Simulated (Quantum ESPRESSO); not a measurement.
A working Quantum ESPRESSO input for Y2NiGe6 (Amm2, 9 atoms in the cell) (DFT, PBEsol, plane waves, PSlibrary PAW (PBE) pseudopotentials):

```fortran
&control
   calculation = 'scf',
   prefix = 'Y2NiGe6',
   outdir = './tmp/',
   pseudo_dir = './',
   verbosity = 'high',
   tprnfor = .true.,
   tstress = .true.,
/
&system
   ibrav = 0,
   nat = 9,
   ntyp = 3,
   ecutwfc = 50,
   ecutrho = 350,
   occupations = 'smearing',
   smearing = 'fermi-dirac',
   degauss = 0.0073499,
   input_dft = 'pbesol',
/
&electrons
   conv_thr = 1e-10,
   mixing_beta = 0.4,
/
ATOMIC_SPECIES
Y     88.9058  Y.pbe-spn-kjpaw_psl.1.0.0.UPF
Ni    58.6934  Ni.pbe-n-kjpaw_psl.1.0.0.UPF
Ge    72.6300  Ge.pbe-n-kjpaw_psl.1.0.0.UPF
CELL_PARAMETERS angstrom
   4.06898000     0.00000000     0.00000000
   0.00000000     2.01251500    10.70196000
   0.00000000    -2.01251500    10.70196000
ATOMIC_POSITIONS crystal
Y     0.50000000    0.22306000    0.22306000
Y     0.50000000    0.88586000    0.88586000
Ni    0.00000000    0.44456000    0.44456000
Ge    0.50000000    0.50126000    0.50126000
Ge    0.50000000    0.61789000    0.61789000
Ge    0.00000000    0.00151000    0.00151000
Ge    0.00000000    0.11876000    0.11876000
Ge    0.00000000    0.33714000    0.33714000
Ge    0.00000000    0.76295000    0.76295000
K_POINTS automatic
6 6 6  0 0 0
```

The run converged in 17 iterations: free energy E − TS -23229.1387 eV; Fermi level (on the code's own zero) 9.19 eV; pressure -3.38 GPa; largest force (vector length) 0.144 eV/Å. Each of these slips is then made, one at a time:

(1)
```diff
-   pseudo_dir = './',
+   pseudo_dir = './pseudo/',
```

(2)
```diff
-Y     0.50000000    0.22306000    0.22306000
-Y     0.50000000    0.88586000    0.88586000
-Ni    0.00000000    0.44456000    0.44456000
-Ge    0.50000000    0.50126000    0.50126000
-Ge    0.50000000    0.61789000    0.61789000
-Ge    0.00000000    0.00151000    0.00151000
-Ge    0.00000000    0.11876000    0.11876000
-Ge    0.00000000    0.33714000    0.33714000
-Ge    0.00000000    0.76295000    0.76295000
+Y     0.50000000    0.22300000    0.22300000
+Y     0.50000000    0.88600000    0.88600000
+Ni    0.00000000    0.44500000    0.44500000
+Ge    0.50000000    0.50100000    0.50100000
+Ge    0.50000000    0.61800000    0.61800000
+Ge    0.00000000    0.00200000    0.00200000
+Ge    0.00000000    0.11900000    0.11900000
+Ge    0.00000000    0.33700000    0.33700000
+Ge    0.00000000    0.76300000    0.76300000
```

Task: Predict the outcome of each change.

Result: 
(1) A wrong folder for the potentials. The program stopped before any SCF iteration.
```
Error in routine readpp (1):
file ./pseudo/Y.pbe-spn-kjpaw_psl.1.0.0.UPF not found
```

(2) Positions rounded to three decimals, which keeps the symmetry here. The run converged in 17 iterations without an error; against the sound input the free energy is nearly the same (within 1 meV/atom), the pressure moves little (-3.38 to -3.39 GPa) and the largest force goes from 0.144 to 0.137 eV/Å. Single forces can change far more: that on the fifth Ge listed goes from 0.011 to 0.118 eV/Å.

The starting cell comes from a database of computed structures (which also holds hypothetical and non-ambient phases and stackings), without a prior relaxation at this level. Spin polarisation is off. In the base run, with a pressure of about -3 GPa the cell is away from its equilibrium volume at this level.

Left out of this page: 3 runs of the series outside the window shown, repeating another row's setting, or not comparable.
